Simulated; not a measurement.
Consider Mg2Sn (space group Fm-3m, No. 225; a = 6.818 Å; relaxed with 0.1 eV smearing). Axes: x, y, z lie along the cube axes.

Level of theory: Kohn–Sham DFT with the PBE functional, run with PAW and 420 eV plane waves, no spin-orbit coupling.

Before the change:

The pressure is 0.0 GPa.

It is then changed as follows: tensile biaxial strain of 3.52 % in the plane normal to [111], as in epitaxy on a mismatched substrate; the out-of-plane cell vector and the atoms relax.

### Question
Predict the new out-of-plane strain.

### Answer
The out-of-plane strain is -1.75 %.

### Question
How does this affect the energy relative to the base?

### Answer
The energy goes up by 17 meV/atom.

### Question
What happens to the pressure?

### Answer
The pressure (mean of the normal stresses, compression positive) goes from zero to -1.8 GPa.

Stability against distortions was not tested.
